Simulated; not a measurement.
Most stable of the computed structures of the (0001) surface of wurtzite AlN (Al plane on top) against the chemical potentials. Δμ(H) counts from half an H2 molecule at 0 K; Δμ(Al) runs from -2.74 eV (N-rich) to 0 (Al-rich), a span set by the bulk's formation energy. Candidates: 2x2 N adatom at H3; 2x2 with 3 H on 4 top atoms; 2x2 Al adatom at T4; H on every top atom [spin, 1.0 μB a cell]; 2x2 Al vacancy. Reservoirs: Al: fcc Al, N: ½ N2(g). These are constructed structures in small cells; real faces may alloy, dewet or reconstruct in larger ones, and not all known structures of the face are among them. Slabs of about 13 Å with all that they carry, Fermi-Dirac smearing of 0.025 eV. Bottom of the slabs: H caps. Relaxed from the named starts with such symmetry as they have, on meshes of like density; energies extrapolated to zero smearing; no spin-orbit coupling, no U. Spin-polarised runs, if any, are marked in brackets, and their order is one that fits the cell; the others ran without spin.

These are PBE (plane waves to 420 eV, PAW) values and carry that method's errors.

```csv
Δμ(H) (eV),Δμ(Al) = -2.74 eV,Δμ(Al) = -2.05 eV,Δμ(Al) = -1.37 eV,Δμ(Al) = -0.68 eV,Δμ(Al) = 0.00 eV
-2.0,2x2 N adatom at H3,2x2 N adatom at H3,2x2 N adatom at H3,2x2 N adatom at H3,2x2 Al adatom at T4
-1.5,2x2 N adatom at H3,2x2 N adatom at H3,2x2 N adatom at H3,2x2 N adatom at H3,2x2 Al adatom at T4
-1.0,2x2 N adatom at H3,2x2 N adatom at H3,…,2x2 with 3 H on 4 top atoms,2x2 Al adatom at T4
-0.5,2x2 N adatom at H3,2x2 with 3 H on 4 top atoms,2x2 with 3 H on 4 top atoms,2x2 with 3 H on 4 top atoms,2x2 with 3 H on 4 top atoms
0.0,…,2x2 with 3 H on 4 top atoms,2x2 with 3 H on 4 top atoms,…,2x2 with 3 H on 4 top atoms
```

Question: Some entries are withheld; supply them.

Answer: 
- -1.0, Δμ(Al) = -1.37 eV: 2x2 N adatom at H3
- 0.0, Δμ(Al) = -2.74 eV: 2x2 with 3 H on 4 top atoms
- 0.0, Δμ(Al) = -0.68 eV: 2x2 with 3 H on 4 top atoms
